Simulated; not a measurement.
Sr(Ti,Ge)O3: Sr$_{4}$TiGe$_{3}$O$_{12}$

A 20-atom cell of Sr(Ti,Ge)O3 started in the perovskite structure, site fractions Ti 0.250, Ge 0.750, short-range order -0.33 among the nearest mixed sites of the first mixed sublattice (0 is random, a negative value favours unlike neighbours), space group P-1 at the end.

Calculation: PBE (plane waves to 420 eV, PAW). Spin–orbit coupling is left out; the runs are not spin-polarised; PBE gaps are too small against experiment. Its k-point mesh 4×4×3, Fermi–Dirac width 0.01 eV.

The volume per atom is 11.62 Å³ and the O–Sr bonds (within 1.22 times the sum of covalent radii) comes out as 2.740 Å on average, from 2.634 to 2.850 (48). The Ge–Sr contacts, which are cation–cation distances and not chemical bonds, (within 1.22 times the sum of covalent radii) comes out as 3.350 Å on average, from 3.338 to 3.372 (24) and the Ge–O bonds (within 1.22 times the sum of covalent radii) is 1.928 Å on average, from 1.898 to 1.956 (18). The Sr–Ti distance, likewise not a bond, (within 1.22 times the sum of covalent radii) is 3.369 Å on average, from 3.368 to 3.372 (8). The relaxed cell keeps the perovskite coordination, with twelve O around each Sr and six around each Ge, though the octahedra are slightly distorted. The PBE gap over the mesh and listed points off it is 1.89 eV.

```
CELL_PARAMETERS angstrom
      3.87914     3.87602    -0.00049
     -3.87496     3.87184    -0.00053
      0.00004    -0.00101     7.73793
ATOMIC_POSITIONS crystal
  Sr 0.99664 0.99831 0.00327
  Sr 0.99720 0.99809 0.49669
  Sr 0.49656 0.49825 0.00330
  Sr 0.49729 0.49816 0.49667
  Ge 0.49693 0.99820 0.24997
  Ti 0.49692 0.99821 0.74997
  Ge 0.99693 0.49820 0.24998
  Ge 0.99692 0.49820 0.74998
  O  0.51279 0.00080 0.00490
  O  0.48105 0.99562 0.49507
  O  0.97686 0.49484 0.00229
  O  0.01699 0.50157 0.49767
  O  0.24531 0.74922 0.23845
  O  0.24391 0.74384 0.75935
  O  0.74853 0.24720 0.26152
  O  0.74996 0.25257 0.74062
  O  0.24793 0.24970 0.24166
  O  0.24255 0.25111 0.75670
  O  0.74591 0.74672 0.25831
  O  0.75131 0.74529 0.74326
```
